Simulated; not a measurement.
A computed series for Mg2Sn: response to strain

Base system: Mg₂Sn (space group Fm-3m, No. 225; relaxed with 0.1 eV smearing).

```yaml
crystal:
  lattice:
    - [0.00000, 3.40879, 3.40879]
    - [3.40879, 0.00000, 3.40879]
    - [3.40879, 3.40879, 0.00000]
  atoms:
    - { symbol: Mg, position: [0.25000, 0.25000, 0.25000] }
    - { symbol: Mg, position: [0.75000, 0.75000, 0.75000] }
    - { symbol: Sn, position: [0.00000, 0.00000, 0.00000] }
```

Cartesian axes are those of the cell as printed.

Strains are applied to the cell and any free atomic positions relax; under biaxial strain the out-of-plane vector relaxes too.

Level of theory: PBE, spin-orbit coupling left out.

Notes on the quantities. energy relative to the base: free energy F.

```json
[
 {"biaxial strain, plane normal [111], relaxed out of plane (%)": "-2.5", "energy relative to the base (meV/atom)": "9.8"},
 {"biaxial strain, plane normal [111], relaxed out of plane (%)": "-2.08", "energy relative to the base (meV/atom)": "?"},
 {"biaxial strain, plane normal [111], relaxed out of plane (%)": "-1.67", "energy relative to the base (meV/atom)": "4.3"},
 {"biaxial strain, plane normal [111], relaxed out of plane (%)": "-1.25", "energy relative to the base (meV/atom)": "2.4"},
 {"biaxial strain, plane normal [111], relaxed out of plane (%)": "-0.83", "energy relative to the base (meV/atom)": "1.0"},
 {"biaxial strain, plane normal [111], relaxed out of plane (%)": "-0.42", "energy relative to the base (meV/atom)": "0.3"},
 {"biaxial strain, plane normal [111], relaxed out of plane (%)": "0", "energy relative to the base (meV/atom)": "0.0"}
]
```

Problem. Fit ΔE = Aε² + Bε³ (ε in %) to the rows shown and predict the withheld row.

Solution. Least squares on the printed values gives A = 1.49 and B = -0.033 meV/atom (largest residual 0.0 meV/atom); this predicts 6.7 meV/atom, and the run gives 6.7 meV/atom, in agreement.

Stability against distortions was not tested.
